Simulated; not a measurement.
Start from Mg2Sn (space group Fm-3m, No. 225; a = 6.818 Å; relaxed with 0.1 eV smearing). Axes: x, y, z lie along the cube axes.

The values are results of an electronic-structure code, PBE, PAW, cutoff 420 eV, scalar-relativistic without spin-orbit coupling, not measurements.

Base values:

```
Quantity                        Result
-----------------------------  -------
Shortest interatomic distance  2.952 Å
Band gap                          zero
```

Perturbation: compressive biaxial strain of 0.42 % in the plane normal to [111], as in epitaxy on a mismatched substrate; the out-of-plane cell vector and the atoms relax.

How does this affect the shortest interatomic distance, band gap and in-plane stress?

The shortest interatomic distance drops by 0.009 Å, from 2.952 Å to 2.943 Å; the band gap remains zero; the mean in-plane stress (compression positive) comes out as +0.4 GPa.

Stability against distortions was not tested.
